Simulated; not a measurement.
Starting structure for the (331) surface of diamond, one H, on a one-bond C at depth 0.8 Å (bottom of the slab: built like the top, H on every dangling bond, free).

```
CELL_PARAMETERS angstrom
      5.05093     0.00000     0.00000
      1.26273     5.50413     0.00000
      0.00000     0.00000    26.00000
ATOMIC_POSITIONS crystal
  C  0.13158 0.47368 0.35425
  C  0.63158 0.47368 0.35425
  C  0.84211 0.63158 0.36213
  C  0.34211 0.63158 0.36213
  C  0.97368 0.10526 0.38576
  C  0.47368 0.10526 0.38576
  C  0.68421 0.26316 0.39364
  C  0.18421 0.26316 0.39364
  C  0.81579 0.73684 0.41728
  C  0.31579 0.73684 0.41728
  C  0.52632 0.89474 0.42515
  C  0.02632 0.89474 0.42515
  C  0.65789 0.36842 0.44879
  C  0.15789 0.36842 0.44879
  C  0.36842 0.52632 0.45667
  C  0.86842 0.52632 0.45667
  C  0.50000 0.00000 0.48030
  C  0.00000 0.00000 0.48030
  C  0.21053 0.15789 0.48818
  C  0.71053 0.15789 0.48818
  C  0.34211 0.63158 0.51182
  C  0.84211 0.63158 0.51182
  C  0.05263 0.78947 0.51970
  C  0.55263 0.78947 0.51970
  C  0.18421 0.26316 0.54333
  C  0.68421 0.26316 0.54333
  C  0.89474 0.42105 0.55121
  C  0.39474 0.42105 0.55121
  C  0.02632 0.89474 0.57485
  C  0.52632 0.89474 0.57485
  C  0.73684 0.05263 0.58273
  C  0.23684 0.05263 0.58273
  C  0.86842 0.52632 0.60636
  C  0.36842 0.52632 0.60636
  C  0.57895 0.68421 0.61424
  C  0.07895 0.68421 0.61424
  C  0.71053 0.15789 0.63788
  C  0.21053 0.15789 0.63788
  C  0.42105 0.31579 0.64575
  C  0.92105 0.31579 0.64575
  C  0.55263 0.78947 0.66939
  C  0.05263 0.78947 0.66939
  C  0.26316 0.94737 0.67727
  C  0.76316 0.94737 0.67727
  H  0.15081 0.39677 0.31395
  H  0.65081 0.39677 0.31395
  H  0.80365 0.78540 0.33334
  H  0.30365 0.78540 0.33334
  H  0.99291 0.02835 0.34547
  H  0.49291 0.02835 0.34547
  H  0.40182 0.39270 0.68605
```

All values below come from PBE (plane waves to 420 eV, PAW).

Slab: 51 atoms, 9.7 Å thick at the start with caps and adatoms (thin: gaps and levels are the slab's own); k 5x4x1, smearing 0.025 eV, dipole-corrected; 12 atoms held, the rest relaxed; no symmetry held; spin-polarised, no spin-orbit, no U. Held atoms (counted from 1): 17, 18, 19, 20, 21, 22, 23, 24, 25, 26, 27, 28.

### Question
Which atoms move most when this structure relaxes, how far, and what energy is gained?

### Answer
the energy falls by 2.30 eV. The run ends with a moment of 1.0 μB a cell. In PBE it is, or lies within 0.01 eV a 1x1 cell of, the lowest of the 3 structures of its composition computed so far; larger cells were not tried. Moves over a fifth of the largest (Å, atoms counted from 1):

```csv
atom,Δx,Δy,Δz
C41,0.00,0.16,-0.15
C42,0.00,0.15,-0.15
C43,0.00,-0.04,-0.19
C44,0.00,-0.04,-0.20
C38,0.00,0.10,0.12
C37,0.00,0.10,0.12
H51,0.00,0.12,-0.02
H47,0.00,-0.10,-0.01
H48,0.00,-0.10,-0.01
H49,0.00,0.08,0.04
H50,0.00,0.08,0.04
C39,0.00,0.06,0.04
C40,0.00,0.00,-0.07
H45,0.00,-0.03,0.05
H46,0.00,-0.03,0.05
C35,0.00,-0.05,0.01
C36,0.00,-0.05,0.01
C3,0.00,-0.04,0.00
C4,0.00,-0.04,0.00
```

Path of the relaxation:

```tsv
step	E − E_final (eV)	largest force component (eV/Å)
1	2.304	4.557
2	0.577	1.981
3	0.072	0.923
4	0.011	0.301
5	0.005	0.201
6	0.000	0.097
7	0.000	0.025
8	0.000	0.024
```
